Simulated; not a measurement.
```xyz
2
Lattice="0.0651 3.2547 3.2547 3.2547 0.0651 3.2547 3.3198 3.3198 0.0000" Properties=species:S:1:pos:R:3 pbc="T T T"
Mg     0.0000     0.0000     0.0237
Te     1.6599     1.6599     1.6037
```

No spin polarisation.

Calculations: PBE (PAW, without spin-orbit coupling). k-mesh 9×9×9 (Γ-centred); smearing 0.05 eV (Fermi–Dirac).

Task: Predict the pressure and band gap.

Result: The pressure (mean of the normal stresses, compression positive) is -0.01 GPa and the band gap is 2.19 eV.

Spin-orbit coupling, missing from the scalar runs, can matter with Te. The cells carry an imposed strain or load. No phonon test of stability was made. The cell was made from MgTe in the zinc blende structure (space group F-43m, No. 216) by this change: tensor shear ε_xy = +2.00 %.
